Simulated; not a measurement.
Start from BeTe in the zinc blende structure (space group F-43m, No. 216).

```
BeTe
1.0
    0.00000     2.83183     2.83183
    2.83183     0.00000     2.83183
    2.83183     2.83183     0.00000
Te Be
1 1
Cartesian
  4.24774   4.24774   4.24774
  0.00000   0.00000   0.00000
```

Cartesian axes are those of the cell as printed.

Calculations: PBE, no spin-orbit coupling.

For the base:

| Item | Value |
|---|---|
| Electron mass | 1.9 mₑ along k, 0.26 mₑ across (at X) |
| Smallest direct gap | 3.64 eV |

Modification: tensile biaxial strain of 1.02 % in the plane normal to [001], as in epitaxy on a mismatched substrate; the out-of-plane cell vector and the atoms relax.

### Question
Estimate the effect on the electron mass.

### Answer
The electron mass changes from 1.9 mₑ along k, 0.26 mₑ across (at X) to 2.1 mₑ along k, 0.27 mₑ across (at X).

### Question
What does the calculation give for the out-of-plane strain after the change?

### Answer
The out-of-plane strain is -0.77 %.

### Question
What does the calculation give for the smallest direct gap after the change?

### Answer
The smallest direct gap shrinks by 0.09 eV (3.64 eV → 3.55 eV).

With Te present, leaving out spin-orbit coupling can change the band edges. Effective masses come from finite differences of ±0.01 Å⁻¹. Along k means along the line from Γ to the band edge. No phonon test of stability was made.
